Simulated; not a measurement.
The parent structure is an 8-atom supercell of Nb in the bcc (W type) structure (space group Im-3m, No. 229) at its relaxed geometry.

```xyz
8
Lattice="-3.3096 3.3096 3.3096 3.3096 -3.3096 3.3096 3.3096 3.3096 -3.3096" Properties=species:S:1:pos:R:3 pbc="T T T"
Nb     0.0000     0.0000     0.0000
Nb     1.6548     1.6548    -1.6548
Nb     1.6548    -1.6548     1.6548
Nb     3.3096     0.0000     0.0000
Nb    -1.6548     1.6548     1.6548
Nb     0.0000     3.3096     0.0000
Nb     0.0000     0.0000     3.3096
Nb     1.6548     1.6548     1.6548
```

Calculations: Kohn–Sham DFT with the PBE functional, run with PAW and 420 eV plane waves, scalar-relativistic without spin-orbit coupling, earlier PAW set.

One neutral defect a cell, atoms relaxed at fixed cell.

One change was made to it. Results:

```json
[
 {"quantity": "largest displacement of a host atom from its site in the perfect cell", "base": "–", "after": "0.23 Å"},
 {"quantity": "pressure", "base": "0.4 GPa", "after": "16.5 GPa"}
]
```

Task: Which of these changes matches the shifts?
A. Li interstitial (started 1.74 Å from the nearest host atom)
B. Nb interstitial (started 1.74 Å from the nearest host atom), symmetric start
C. Nb interstitial (started 1.65 Å from the nearest host atom)

Result: A, Li interstitial (started 1.74 Å from the nearest host atom). For comparison, the largest displacement of a host atom from its site in the perfect cell in the other runs: Nb interstitial (started 1.65 Å from the nearest host atom) gives 0.50 Å; Nb interstitial (started 1.74 Å from the nearest host atom), symmetric start gives 0.50 Å.

In so small a cell the defect repeats every few ångströms: this is an ordered compound, not a dilute defect. Defects with a symmetric start kept the site's symmetry and may sit on a saddle; the others started slightly shaken. The final runs are not spin-polarised. An odd electron count without spin: LiNb8.
